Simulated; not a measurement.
Cell of TaS2-1T on TaS2-1T (facing S atop S, which symmetry holds and which is mostly a maximum against sliding), atoms relaxed in a fixed cell:

```xyz
6
Lattice="3.3453 0.0000 0.0000 -1.6727 2.8971 0.0000 0.0000 0.0000 26.7340" Properties=species:S:1:pos:R:3 pbc="T T T"
S      1.6727     0.9657     8.6524
Ta     0.0000     0.0000    10.1971
S      0.0000     1.9314    11.7316
S      0.0000     1.9314    15.0028
Ta     0.0000     0.0000    16.5373
S      1.6727     0.9657    18.0820
```

Method: PBE+D3(BJ) (plane waves to 420 eV, PAW). Spin–orbit coupling is left out; the runs are not spin-polarised. Its k-point mesh 15×15×1, Fermi–Dirac width 0.05 eV. A dipole correction is on.

Task: Give the plane-averaged electrostatic potential energy of an electron along the normal (the smooth PAW potential), about its mean over the cell, from 5 Å under the lowest atom to 5 Å over the highest.

Result: (z (Å), V (eV)): (3.713, 4.75); (4.010, 4.75); (4.307, 4.75); (4.753, 4.75); (5.050, 4.75); (5.347, 4.75); (5.644, 4.75); (5.941, 4.74); (6.386, 4.72); (6.684, 4.66); (6.981, 4.53); (7.278, 4.17); (7.575, 3.25); (8.020, -1.50); (8.317, -5.73); (8.614, -7.46); (8.911, -7.98); (9.208, -7.46); (9.654, -10.42); (9.951, -15.36); (10.248, -17.11); (10.545, -13.82); (10.842, -9.05); (11.288, -7.88); (11.585, -7.98); (11.882, -7.09); (12.179, -4.52); (12.476, 0.14); (12.921, 3.51); (13.218, 4.06); (13.516, 4.06); (13.813, 3.51); (14.258, 0.15); (14.555, -4.52); (14.852, -7.09); (15.149, -7.98); (15.446, -7.88); (15.892, -9.04); (16.189, -13.82); (16.486, -17.10); (16.783, -15.36); (17.080, -10.43); (17.526, -7.46); (17.823, -7.98); (18.120, -7.46); (18.417, -5.73); (18.714, -1.51); (19.159, 3.25); (19.456, 4.17); (19.753, 4.53); (20.050, 4.66); (20.348, 4.72); (20.793, 4.74); (21.090, 4.75); (21.387, 4.75); (21.684, 4.75); (21.981, 4.75); (22.427, 4.75); (22.724, 4.75); (23.021, 4.75)
